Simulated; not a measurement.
Starting structure for a constructed model of the (111) surface of fcc Ag, a layer of Ni in place of the third plane (bottom of the slab: a bare face, its two planes held).

```xyz
6
Lattice="2.9334 0.0000 0.0000 -1.4667 2.5404 0.0000 0.0000 0.0000 28.0000" Properties=species:S:1:pos:R:3 pbc="T T T"
Ag     0.0000     1.6936     8.1383
Ag     1.4667     0.8468    10.5334
Ag     0.0000     0.0000    12.9285
Ni     0.0000     1.6936    15.1975
Ag     1.4667     0.8468    17.4666
Ag     0.0000     0.0000    19.8617
```

Calculation: PBE (plane waves to 420 eV, PAW).

Set-up: 6 atoms, 11.7 Å thick at the start with caps and adatoms (thin: gaps and levels are the slab's own); mesh 15x15x1; 0.1 eV smearing; dipole correction on; 2 atoms held, the rest relaxed; held to the start's symmetry, so lower structures may exist; spin-polarised, no spin-orbit, no U. Held atoms (counted from 1): 1, 2.

### Question
Which atoms move most when this structure relaxes, how far, and what energy is gained?

### Answer
the energy falls by 0.12 eV. In PBE it is, or lies within 0.01 eV a 1x1 cell of, the lowest of the 2 structures of its composition computed so far; subsurface sites and larger cells were not tried. Moves over a fifth of the largest (Å, atoms counted from 1):

```csv
atom,Δx,Δy,Δz
Ag6,0.00,0.00,-0.39
Ag5,0.00,0.00,-0.38
Ni4,0.00,0.00,-0.19
```

Path of the relaxation:

```tsv
step	E − E_final (eV)	largest force component (eV/Å)
1	0.116	0.508
2	0.023	0.101
3	0.000	0.036
4	0.000	0.006
```
